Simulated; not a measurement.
## BaTiO₃ (P6₃/mmc, No. 194, 30 atoms in the cell; start mp-5933)

Level of theory: PBEsol (plane waves, PAW).

Numerical settings: plane-wave cutoff 520 eV, 6×6×2 k mesh (along the axes of the cell as run), Fermi–Dirac smearing 0.01 eV, no spin polarisation, scalar-relativistic PAW data made under PBE.

Cell (relaxed at this level):

```xyz
30
Lattice="5.6869 0.0000 0.0000 -2.8434 4.9250 0.0000 0.0000 0.0000 13.8766" Properties=species:S:1:pos:R:3 pbc="T T T"
Ba     2.8434     1.6417    12.5253
Ba     0.0000     3.2833     1.3513
Ba     0.0000     3.2833     5.5870
Ba     2.8434     1.6417     8.2896
Ba     0.0000     0.0000     3.4692
Ba     0.0000     0.0000    10.4075
Ti     2.8434     1.6417     2.1334
Ti     0.0000     3.2833    11.7433
Ti     0.0000     3.2833     9.0717
Ti     2.8434     1.6417     4.8050
Ti     0.0000     0.0000     0.0000
Ti     0.0000     0.0000     6.9383
O      0.0000     1.6269    12.7565
O      2.8434     3.2981     1.1202
O      4.2779     0.8135     5.8182
O     -1.4345     4.1115     8.0585
O      1.4345     4.1115    12.7565
O      1.4089     0.8135     1.1202
O      2.8434     3.2981     5.8182
O      0.0000     1.6269     8.0585
O     -1.4345     4.1115    12.7565
O      4.2779     0.8135     1.1202
O      1.4089     0.8135     5.8182
O      1.4345     4.1115     8.0585
O     -1.2812     2.5436    10.4075
O      4.1246     2.3813     3.4692
O      2.8434     0.1623     3.4692
O      0.0000     4.7627    10.4075
O      1.2812     2.5436    10.4075
O      1.5623     2.3813     3.4692
```

- band gap: 1.84 eV

Spin–orbit coupling is not included.

Computed values are for the static lattice.

It cost very roughly 110 core-seconds of CPU time.

A start named mp-… is a Materials Project structure, which need not be a measured phase.

The program is a quantum-chemistry and plane-wave code.
